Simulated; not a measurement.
**Response to strain in Ti3Al**

Start from Ti3Al (space group P6_3/mmc, No. 194; a = 5.755 Å, c = 4.655 Å). Axes: x lies along a and z along c of the hexagonal cell.

Strains are applied to the cell and any free atomic positions relax; under biaxial strain the out-of-plane vector relaxes too.

The values are results of PBE (plane waves to 420 eV, PAW, scalar-relativistic without spin-orbit coupling), earlier PAW set, not measurements.

Candidates:
(a) tensor shear ε_xy = +1.30 %
(b) isotropic strain −3.43 %
(c) strain tensor (xx, yy, zz, yz, xz, xy) = (+0.54, +0.55, +2.09, −0.54, +2.08, +0.13) %
(d) uniaxial strain ε_xx = +0.68 %
(e) biaxial strain −4.25 %, plane normal [001], relaxed out of plane

Notes on the quantities. energy relative to the base: free energy F.

Q: Order them by energy relative to the base, highest first.

A: (b) isotropic strain −3.43 % (+70 meV/atom), (e) biaxial strain −4.25 %, plane normal [001], relaxed out of plane (+51 meV/atom), (c) strain tensor (xx, yy, zz, yz, xz, xy) = (+0.54, +0.55, +2.09, −0.54, +2.08, +0.13) % (+12 meV/atom), (a) tensor shear ε_xy = +1.30 % (+1.8 meV/atom), (d) uniaxial strain ε_xx = +0.68 % (+0.4 meV/atom)

Whether these cells are dynamically stable was not tested. All final runs are without spin polarisation.

The program is an electronic-structure code.
